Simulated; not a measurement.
SnO: thickness series

Take SnO (space group Cmce, No. 64, once relaxed; a = 4.509 Å, b = 5.163 Å, c = 12.144 Å; a layered orthorhombic polymorph, not the common tetragonal form) as the base.

Free-standing slabs (4 atom(s) a layer) normal to the stacking axis with 15 Å of vacuum; in-plane cell relaxed.

Levels (PAW): r2SCAN+rVV10 (500 eV, no spin-orbit coupling); HSE06 (420 eV, scalar-relativistic without spin-orbit coupling).

Band gaps by level, all at the geometries relaxed with r2SCAN+rVV10:

```json
[
 {"case": "base", "r2SCAN+rVV10": "1.64 eV", "HSE06": "2.10 eV"},
 {"case": "1 layer", "r2SCAN+rVV10": "2.51 eV", "HSE06": "2.97 eV"},
 {"case": "2 layers", "r2SCAN+rVV10": "2.21 eV", "HSE06": "2.64 eV"}
]
```

Single points use the geometry relaxed with r2SCAN+rVV10. HSE06 was sampled on its mesh, a few special points and the semilocal edge points, so its gap is an upper bound. No phonon test of stability was made.
